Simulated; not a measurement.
```
KLi3Ta4O12
1.0
    5.19181     0.00000     0.00000
    0.00000     5.99498     4.64067
    0.00000    -2.99749     4.64067
K Li Ta O
1 3 4 12
Direct
  0.00128   0.73377   0.48124
  0.48848   0.20937   0.91250
  0.00597   0.20139   0.40413
  0.49363   0.70157   0.91230
  0.99798   0.98964   0.96221
  0.50123   0.48146   0.48590
  0.00359   0.48103   0.99737
  0.49796   0.99878   0.46606
  0.88125   0.74648   0.99184
  0.36892   0.24473   0.51918
  0.30791   0.55569   0.20089
  0.81099   0.06274   0.66695
  0.81952   0.43117   0.32100
  0.31431   0.94260   0.80064
  0.23835   0.53456   0.73689
  0.69710   0.06140   0.17673
  0.11513   0.24303   0.00022
  0.55051   0.74869   0.50202
  0.70550   0.44362   0.80424
  0.19572   0.97927   0.27757
```

Spin-polarised, with starting moments of sign K+ Li0 Li0 Li0 Ta0 Ta0 Ta0 Ta0 O+ O0 O+ O0 O+ O0 O+ O0 O0 O+ O0 O+.

The values are results of Kohn–Sham DFT with the PBE functional, run with PAW and 420 eV plane waves, spin-orbit coupling left out, not measurements. k-mesh 5×3×5 (Γ-centred); smearing 0.01 eV (Fermi–Dirac).

**Question.** Predict the gap of the supercell, total moment of the cell and pressure.

**Answer.** 
* **Gap of the supercell**: 3.25 eV
* **Total moment of the cell**: 0.0 μB
* **Pressure**: 11.3 GPa

Other magnetic orders, which the real material may have, were not ruled out. The cell is small, so the values are those of an ordered compound at a high defect concentration; dilute-limit values will differ. With Ta present, leaving out spin-orbit coupling can change the band edges. Starting moments died away, wholly or in part, for K on a Li site; another magnetic solution may exist. The cell was made from LiTaO$_{3}$ (space group R3c, No. 161) by this change: K on a Li site. The defect cell is spin-polarised and ends with 0.0 μB.
